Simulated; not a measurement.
The starting structures come from a database of crystals and need not be the phases stable at ambient conditions.

 Where the default PAW files enter, the runs use the earlier of the program's two default sets.

```
CELL_PARAMETERS angstrom
      5.06052     0.00000     0.00000
      0.00000     5.54135     0.00000
      2.53026     0.00000     4.38254
ATOMIC_POSITIONS crystal
  Si 0.50000 0.66667 0.00000
  Si 0.00000 0.00000 0.50000
  Si 0.50000 0.33333 0.50000
  O  0.20861 0.16667 0.58279
  O  0.41721 0.50000 0.79139
  O  0.20861 0.83333 0.20861
  O  0.79139 0.16667 0.41721
  O  0.58279 0.50000 0.20861
  O  0.79139 0.83333 0.79139
```

Space group of this cell: P6_422. The cell is taken as given.

Calculation: r2SCAN (plane waves, PAW).

The current runs along the normal of the first two printed vectors; no spin-orbit coupling. Scaled by the factor s: the length along the current (ions clamped). Meshes 8×6×8 and 6×6 across the current in all rows.

```json
[
 {"s": "0.97", "mean pressure (GPa)": "6.3", "slowest mid-gap decay constant κ (1/Å)": "?"},
 {"s": "1.00", "mean pressure (GPa)": "0.1", "slowest mid-gap decay constant κ (1/Å)": "0.524"},
 {"s": "1.03", "mean pressure (GPa)": "-5.2", "slowest mid-gap decay constant κ (1/Å)": "0.506"}
]
```

Q: Take the slope of the slowest mid-gap decay constant κ against ln s from the two given rows, extrapolate to s = 0.97, and say what the run there gives.

A: Slope = (0.506 − 0.524) / ln 1.03 = -0.609 1/Å. The line gives 0.524 + (-0.609) × ln 0.97 = 0.543 1/Å. The run gives 0.537 1/Å, 0.006 1/Å under the line, 30 % of the predicted step.
